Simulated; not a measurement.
# Point defects in ZnO

The reference is a 24-atom supercell of ZnO in the wurtzite structure (space group P6_3mc, No. 186; a = 3.2298 Å, c = 5.2148 Å) at its relaxed geometry.

One neutral defect a cell, atoms relaxed at fixed cell.

All numbers come from PBEsol, no spin-orbit coupling.

For the base:

- Gap of the supercell: 0.70 eV (from the highest filled to the lowest empty level; in the defect cells, levels of the defect count too, so it is not the host's band gap there)

The aim is a gap of the supercell between 0.59 eV and 0.66 eV. Which of these changes reaches it?
(A) Zn interstitial (started 1.78 Å from the nearest host atom)
(B) Si on a Zn site
(C) O on a Zn site (antisite)
(D) Sn on a Zn site

A, Zn interstitial (started 1.78 Å from the nearest host atom). It gives 0.62 eV; Sn on a Zn site gives 0.74 eV; O on a Zn site (antisite) gives 0.47 eV; Si on a Zn site gives zero. Changes not listed may reach it too

Other spin states of the defect cells were not ruled out. The cell is small, so the values are those of an ordered compound at a high defect concentration; dilute-limit values will differ. The mesh was chosen for an insulator and is coarse for the gapless case. Seeded moments were not kept for Zn interstitial (started 1.78 Å from the nearest host atom), Sn on a Zn site and Si on a Zn site.
